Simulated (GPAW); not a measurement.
```yaml
crystal:
  lattice:
    - [5.14118, 0.00000, 0.00000]
    - [0.00000, 5.84102, 0.00000]
    - [0.00000, 0.00000, 2.81640]
  atoms:
    - { symbol: Fe, position: [0.00479, 0.99521, 0.00285] }
    - { symbol: Fe, position: [0.48401, 0.49974, 0.49724] }
    - { symbol: As, position: [0.18626, 0.36282, 0.98356] }
    - { symbol: As, position: [0.82684, 0.63988, 0.00411] }
    - { symbol: As, position: [0.67441, 0.14630, 0.49333] }
    - { symbol: As, position: [0.32370, 0.85606, 0.51892] }
```

Level of theory: LDA (Perdew-Wang 92), GPAW PAW datasets LDA (gpaw-data 1.0.1) (plane waves; GPAW).

The set-up and first iterations of a GPAW log for FeAs2 (P1, 6 atoms in the cell):

```
Input parameters:
  convergence: {bands: -2}
  kpts: [3 3 5]
  maxiter: 100
  mode: {ecut: 850,
         name: pw}
  nbands: -4
  occupations: {name: fermi-dirac,
                width: 0.01}
  symmetry: {symmorphic: False,
             tolerance: 0.0005}

species:
  Fe:
    name: Iron
    Z: 26.0
    valence: 8
    core: 18
    charge: 0.0
    file: Fe.LDA.gz

    # Using partial waves for Fe as LCAO basis

  As:
    name: Arsenic
    Z: 33.0
    valence: 5
    core: 28
    charge: 0.0
    file: As.LDA.gz

    # Using partial waves for As as LCAO basis

Reference energy: -314795.510037  # eV

Spin-paired calculation

Convergence criteria:
 Maximum [total energy] change in last 3 cyles: 0.0005 eV / valence electron
 Maximum integral of absolute [dens]ity change: 0.0001 electrons / valence electron
 Maximum integral of absolute [eigenst]ate change: 4e-08 eV^2 / valence electron
 Maximum number of scf [iter]ations: 100

   [... lines left out ...]

Density mixing:
  Method: separate
  Backend: pulay
  Linear mixing parameter: 0.05
  old densities: 5
  Damping of long wavelength oscillations: 50

Hamiltonian:
  XC and Coulomb potentials evaluated on a 70*80*40 grid
  External potential:
    NoExternalPotential

Number of atoms: 6
Number of atomic orbitals: 34
Number of bands in calculation: 22
Number of valence electrons: 36
Bands to converge: 20

Density initialized from atomic densities
  22 bands from LCAO basis set

Atomic positions and initial magnetic moments

Positions:
   0 Fe     0.024621   -0.028008    0.008041    ( 0.0000,  0.0000,  0.0000)
   1 Fe     2.488356    2.918989    1.400436    ( 0.0000,  0.0000,  0.0000)
   2 As     0.957580    2.119243   -0.046313    ( 0.0000,  0.0000,  0.0000)
   3 As     4.250932    3.737526    0.011561    ( 0.0000,  0.0000,  0.0000)
   4 As     3.467282    0.854535    1.389404    ( 0.0000,  0.0000,  0.0000)
   5 As     1.664174    5.000248    1.461476    ( 0.0000,  0.0000,  0.0000)

Unit cell:
           periodic     x           y           z      points  spacing
  1. axis:    yes    5.141178    0.000000    0.000000    35     0.1469
  2. axis:    yes    0.000000    5.841016    0.000000    40     0.1460
  3. axis:    yes    0.000000    0.000000    2.816402    20     0.1408

  Lengths:   5.141178   5.841016   2.816402
  Angles:   90.000000  90.000000  90.000000

Effective grid spacing dv^(1/3) = 0.1446
     iter     time        total  log10-change:
                         energy   eigst   dens
iter:   1 --:--:--   -47.213661   +0.78
iter:   2 --:--:--   -45.199978   +0.12  -0.89
iter:   3 --:--:--   -44.682248   -0.08  -1.00
iter:   4 --:--:--   -44.745307   +0.09  -1.10
iter:   5 --:--:--   -44.290302   -1.05  -1.36
```

### Question
Will this run converge, and how will it end?

### Answer
The run converged in 45 iterations. Its thresholds were met; that alone does not show that basis and mesh suffice. It ends on: free energy E − TS (from the program's reference atoms) -44.0846 eV; top of the valence band (on the code's own zero) 9.65 eV; gap on the k-point mesh 0.39 eV; pressure 4.72 GPa; largest force (vector length) 2.146 eV/Å. The log goes on:

```
   [... 2 lines left out ...]
iter:   8 --:--:--   -44.091008   -1.84  -1.92
iter:   9 --:--:--   -44.125942   -1.55  -2.06
iter:  10 --:--:--   -44.086902   -2.26  -2.11
   [... lines left out ...]
iter:  21 --:--:--   -44.084617c  -3.95  -3.25
iter:  22 --:--:--   -44.084590c  -4.63  -3.63
iter:  23 --:--:--   -44.084596c  -4.66  -3.97
iter:  24 --:--:--   -44.084590c  -4.82  -3.96
iter:  25 --:--:--   -44.084591c  -4.85  -4.18c
iter:  26 --:--:--   -44.084591c  -5.15  -4.20c
iter:  27 --:--:--   -44.084591c  -5.09  -4.41c
iter:  28 --:--:--   -44.084591c  -5.42  -4.58c
iter:  29 --:--:--   -44.084591c  -5.45  -4.69c
   [... 11 lines left out ...]
iter:  41 --:--:--   -44.084591c  -7.08  -5.74c
iter:  42 --:--:--   -44.084591c  -7.23  -5.63c
iter:  43 --:--:--   -44.084591c  -7.33  -5.68c
iter:  44 --:--:--   -44.084591c  -7.35  -5.72c
iter:  45 --:--:--   -44.084591c  -7.51c -5.73c
Converged after 45 iterations.

Dipole moment: (-0.203377, 0.991548, 0.612566) |e|*Ang

Energy contributions relative to reference atoms: (reference = -314795.510037)

Kinetic:        +82.765831
Potential:      -70.385999
External:        +0.000000
XC:             -56.691557
Entropy (-ST):   -0.000000
Local:           +0.227135
SIC:             +0.000000
--------------------------
Free energy:    -44.084591
Extrapolated:   -44.084591

Showing only first 2 kpts
 Kpt  Band  Eigenvalues  Occupancy
  0    16      9.49212    2.00000
  0    17      9.58166    2.00000
  0    18     11.49144    0.00000
  0    19     12.37160    0.00000

  1    16      9.20402    2.00000
  1    17      9.29279    2.00000
  1    18     10.07482    0.00000
  1    19     11.53466    0.00000

Fermi level: 9.84874

Gap: 0.390 eV
Transition (v -> c):
  (s=0, k=6, n=17, [0.00, 0.33, 0.20]) -> (s=0, k=2, n=18, [0.00, 0.00, 0.40])
Direct/indirect transitions are different
Direct gap: 0.646 eV
   [... lines left out ...]
Energy (eV): -44.084591

Forces in eV/Ang:
  0 Fe   -0.60403    0.80531    0.00039
  1 Fe    2.10237    0.41597   -0.10490
  2 As   -1.25608   -0.90275    0.36651
  3 As   -0.56721   -0.13522   -0.05640
  4 As    0.53257   -0.75141    0.10289
  5 As   -0.20763    0.56812   -0.30849

Stress tensor:
    -0.037619    -0.000177     0.006910
    -0.000177    -0.025804     0.000186
     0.006910     0.000186    -0.025036
Stress (GPa, Voigt): [-6.0273 -4.1343 -4.0113  0.0299  1.1071 -0.0283]
```

For comparison: a first run was changed to give this one (lattice scaled by 0.98), and from it to this one the free energy drops by 3.2 meV/atom, the pressure goes from -5.55 to 4.72 GPa, the largest force goes from 1.732 to 2.146 eV/Å and the gap on the mesh goes from 0.337 to 0.390 eV.

The starting cell comes from a database of computed structures (which also holds hypothetical and non-ambient phases and stackings), without a prior relaxation at this level. Its atoms were displaced at random from the sites of space group no. 58. For this run, on top of that: lattice scaled by 0.98. With a pressure of about 5 GPa the cell is away from its equilibrium volume at this level. Forces in this geometry exceed 1 eV/Å.

The run was DFT LDA (Perdew-Wang 92), plane waves, GPAW PAW datasets LDA (gpaw-data 1.0.1). Main settings of its input:

- mode: pw
- ecut: 850 eV
- xc: LDA
- kpts: 3 3 5
- mesh shift (steps): 0 0 0
- occupations.name: fermi-dirac
- occupations.width: 0.01 eV
- nbands: -4
- convergence.bands: -2
- symmetry.symmorphic: false
- symmetry.tolerance: 0.0005
- maxiter: 100
